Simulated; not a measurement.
Starting structure for the (111)B surface of zinc-blende InSb, Sb-terminated, 2x2 with 3 OH on 4 top atoms (bottom of the slab: 3 H on 4 bottom sites).

```
CELL_PARAMETERS angstrom
      9.38685     0.00000     0.00000
     -4.69342     8.12925     0.00000
      0.00000     0.00000    33.00000
ATOMIC_POSITIONS crystal
  In 0.33333 0.16667 0.29857
  In 0.83333 0.16667 0.29857
  In 0.33333 0.66667 0.29857
  In 0.83333 0.66667 0.29857
  Sb 0.16667 0.33333 0.32760
  Sb 0.66667 0.33333 0.32760
  Sb 0.16667 0.83333 0.32760
  Sb 0.66667 0.83333 0.32760
  In 0.16667 0.33333 0.41469
  In 0.66667 0.33333 0.41469
  In 0.16667 0.83333 0.41469
  In 0.66667 0.83333 0.41469
  Sb 0.00000 0.00000 0.44373
  Sb 0.50000 0.00000 0.44373
  Sb 0.00000 0.50000 0.44373
  Sb 0.50000 0.50000 0.44373
  In 0.00000 0.00000 0.53082
  In 0.50000 0.00000 0.53082
  In 0.00000 0.50000 0.53082
  In 0.50000 0.50000 0.53082
  Sb 0.33333 0.16667 0.55985
  Sb 0.83333 0.16667 0.55985
  Sb 0.33333 0.66667 0.55985
  Sb 0.83333 0.66667 0.55985
  In 0.33333 0.16667 0.64695
  In 0.83333 0.16667 0.64695
  In 0.33333 0.66667 0.64695
  In 0.83333 0.66667 0.64695
  Sb 0.16667 0.33333 0.67598
  Sb 0.66667 0.33333 0.67598
  Sb 0.16667 0.83333 0.67598
  Sb 0.66667 0.83333 0.67598
  H  0.33333 0.16667 0.24433
  H  0.83333 0.16667 0.24433
  H  0.33333 0.66667 0.24433
  O  0.16667 0.33333 0.73810
  H  0.24976 0.33333 0.75567
  O  0.66667 0.33333 0.73810
  H  0.74976 0.33333 0.75567
  O  0.16667 0.83333 0.73810
  H  0.24976 0.83333 0.75567
```

Level of theory: PBE (plane waves to 420 eV, PAW).

Slab: 41 atoms, 16.9 Å thick at the start with caps and adatoms; k 3x3x1, smearing 0.025 eV, dipole-corrected; 8 atoms held, the rest relaxed; no symmetry held; no spin (no spin-polarised run to compare, though such a face may carry moments), no spin-orbit, no U. Held atoms (counted from 1): 9, 10, 11, 12, 13, 14, 15, 16.

### Question
Which atoms move most when this structure relaxes, how far, and what energy is gained?

### Answer
the energy falls by 1.37 eV. It is one candidate, not shown to be the stable structure of the face. Moves over a fifth of the largest (Å, atoms counted from 1):

```tsv
atom	Δx	Δy	Δz
H41	-0.31	0.82	-0.55
H39	-0.54	0.12	-0.37
O38	-0.46	-0.27	-0.34
In4	-0.01	0.00	0.61
H37	0.15	-0.01	-0.55
Sb32	0.02	0.01	0.56
O36	0.02	-0.13	-0.29
O40	-0.08	0.08	-0.29
In27	0.24	0.15	0.05
In26	0.01	-0.25	0.07
In28	-0.21	0.13	0.08
Sb29	-0.01	0.03	-0.25
Sb30	-0.01	0.00	-0.25
Sb31	0.02	-0.01	-0.25
```

Path of the relaxation:

```
step  E − E_final (eV)
----  ----------------
1                1.370
3                0.233
6                0.013
8                0.008
11               0.003
14               0.001
17               0.000
19               0.000
```
